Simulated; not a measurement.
Do energy and pressure agree? Two volumes of Os (P-3m1, 2 atoms in the cell)

```xyz
2
Lattice="1.3582 -2.3524 0.0000 1.3582 2.3524 0.0000 0.0000 0.0000 4.2984" Properties=species:S:1:pos:R:3 pbc="T T T"
Os     1.3582     0.7841     1.1246
Os     1.3582    -0.7841     3.2238
```

Computed with PBE (plane waves, PAW).

Settings: basis.ecutwfc = 1010 eV; kpoints.mp_grid.grid = 14 14 8; hamiltonian.xc = pbe; hamiltonian.pseudopotentials = {kind: paw} (the program's default PAW files); scf.occupations.method = fermi_dirac; scf.occupations.width = 0.1 eV. This cutoff ends a ladder whose last two steps agree within 1 meV/atom.

The second cell is the first with its lattice scaled by 0.98, at the same fractional positions.

The starting cell has typed, rounded lattice constants, without a prior relaxation at this level. Its lattice was rescaled by up to half a per cent. One atom was moved a little off its site on purpose. Spin polarisation is off. The program's pressure includes its estimate of the finite-basis (Pulay) stress.

| cell | volume (Å³/atom) | pressure (GPa) | F less the first cell's (meV/atom) |
|---|---|---|---|
| first | 13.7334 | 17.66 | 0.00 |
| second | 12.9258 | 50.93 | ? |

Estimate the energy of the second cell from the pressures, and the bulk modulus between the two volumes.

With P = −dF/dV, the trapezoid gives ΔF ≈ −(P₁ + P₂)/2 · ΔV = −(34.295 GPa) · (-0.8076 Å³) = 172.87 meV/atom (1 eV/Å³ = 160.22 GPa). The modulus at fixed fractional positions is B = −ΔP/Δln V = 549 GPa, a mean over the interval; zero pressure lies outside it, so this is not the modulus at equilibrium. P(V) is curved, so the trapezoid lies high by about |ΔV|³·B·(1 + B′)/(12·V̄²) = 4.23 meV/atom for an assumed B′ = 4, which leaves 168.64 meV/atom. The runs gave 168.33 meV/atom, a miss of 0.31 meV/atom. Cases were kept where this miss is small, so the page shows the method and is no test of it.

Left out of this page: 15 runs of the series outside the window shown, repeating another row's setting, or not comparable.

Keys are those of the program.
